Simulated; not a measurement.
Band offsets of CdTe less MgTe at a (001) junction, both in the zinc blende type (MgTe held in this type, which need not be the stable form) on the lattice of MgTe, plain interfaces, from a 5/9 superlattice relaxed at PBE. Every level ran on that geometry; hybrids on coarser meshes.

Methods: PBE (plane waves to 420 eV, PAW); HSE06 (plane waves to 420 eV, PAW); HSE06 with spin-orbit coupling (plane waves to 420 eV, PAW). Geometries and values that name no level are of the first. Values not marked SOC have no spin–orbit coupling. Its k-point mesh 5×5×1, Fermi–Dirac width 0.01 eV. HSE06 ran on meshes of its own (4×4×3, 4×4×1); its edges and gaps are taken over the mesh and over extra points off it, mostly where PBE has its edges.

```
level                     valence offset (eV)  conduction offset (eV)  alignment
------------------------  -------------------  ----------------------  ---------
PBE                                     +0.61                   -1.14     type I
HSE06 edges, PBE line-up                    ?                       ?          ?
HSE06                                       ?                       ?          –
HSE06+SOC                                   ?                       ?          ?
```

**Question.** Fill in the missing entries.

**Answer.** 
- HSE06 edges, PBE line-up, valence offset (eV): +0.67
- HSE06 edges, PBE line-up, conduction offset (eV): -1.08
- HSE06 edges, PBE line-up, alignment: type I
- HSE06, valence offset (eV): +0.65
- HSE06, conduction offset (eV): -1.10
- HSE06+SOC, valence offset (eV): +0.67
- HSE06+SOC, conduction offset (eV): -1.09
- HSE06+SOC, alignment: type I

Against the last row, PBE's valence offset differs by -0.06 eV and its conduction offset by -0.05 eV (PBE less that row).
